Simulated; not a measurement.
GaN-ML on ZnO-ML (facing Ga atop O, held by symmetry; ZnO-ML and GaN-ML a predicted or substrate-bound sheet, here free; layers strained to one cell), space group P3m1.

The geometry comes from a PBE+D3(BJ) relaxation.

```
CELL_PARAMETERS angstrom
      3.27111     0.00000     0.00000
     -1.63556     2.83287     0.00000
      0.00000     0.00000    21.35000
ATOMIC_POSITIONS crystal
  Zn 0.33333 0.66667 0.43648
  O  0.66667 0.33333 0.43510
  Ga 0.66667 0.33333 0.56306
  N  0.00000 0.00000 0.56536
```

Calculation: PBE+D3(BJ) with spin-orbit coupling (plane waves to 420 eV, PAW). PBE gaps are too small against experiment. Its k-point mesh 12×12×1, Fermi–Dirac width 0.01 eV. A dipole correction is on.

**Question.** List the levels next to the gap at Γ of this cell's own (folded) zone, from the top of the valence band (the table ends after a fixed count of bands, which can cut a degenerate set).

**Answer.** 
```json
[
 {"band": "v8", "E − E_v (eV)": "-0.523"},
 {"band": "v7", "E − E_v (eV)": "-0.523"},
 {"band": "v6", "E − E_v (eV)": "-0.464"},
 {"band": "v5", "E − E_v (eV)": "-0.464"},
 {"band": "v4", "E − E_v (eV)": "-0.395"},
 {"band": "v3", "E − E_v (eV)": "-0.395"},
 {"band": "v2", "E − E_v (eV)": "-0.389"},
 {"band": "v1", "E − E_v (eV)": "-0.389"},
 {"band": "c1", "E − E_v (eV)": "1.306"},
 {"band": "c2", "E − E_v (eV)": "1.306"},
 {"band": "c3", "E − E_v (eV)": "2.856"},
 {"band": "c4", "E − E_v (eV)": "2.856"},
 {"band": "c5", "E − E_v (eV)": "4.604"},
 {"band": "c6", "E − E_v (eV)": "4.604"},
 {"band": "c7", "E − E_v (eV)": "5.135"},
 {"band": "c8", "E − E_v (eV)": "5.135"}
]
```
